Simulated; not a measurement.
Consider CdS in the zinc blende structure (space group F-43m, No. 216).

```xyz
2
Lattice="0.0000 2.9633 2.9633 2.9633 0.0000 2.9633 2.9633 2.9633 0.0000" Properties=species:S:1:pos:R:3 pbc="T T T"
Cd     0.0000     0.0000     0.0000
S      1.4817     1.4817     1.4817
```

Cartesian axes are those of the cell as printed.

The values are results of DFT with PBE, PAW potentials and a 420 eV plane-wave cutoff, spin-orbit coupling left out, not measurements.

Strains are applied to the cell and any free atomic positions relax.

One change was made to it. Results:

```tsv
quantity	base	after
valence-band top at Γ (three highest levels, from the VBM)	0.00, 0.00, 0.00 eV	0.00, -0.04, -0.08 eV
energy relative to the base (free energy F)	0 meV/atom	+1.1 meV/atom
shortest interatomic distance	2.566 Å	2.563 Å
```

**Question.** Which of these changes matches the shifts?
(A) tensor shear ε_xy = +1.14 %
(B) tensor shear ε_xy = +1.71 %
(C) tensor shear ε_xy = +2.00 %

**Answer.** A, tensor shear ε_xy = +1.14 %. For comparison, the valence-band top at Γ in the other runs: tensor shear ε_xy = +1.71 % gives 0.00, -0.07, -0.12 eV; tensor shear ε_xy = +2.00 % gives 0.00, -0.08, -0.15 eV.

The levels and masses belong to the bands next to the band gap. Whether these cells are dynamically stable was not tested.
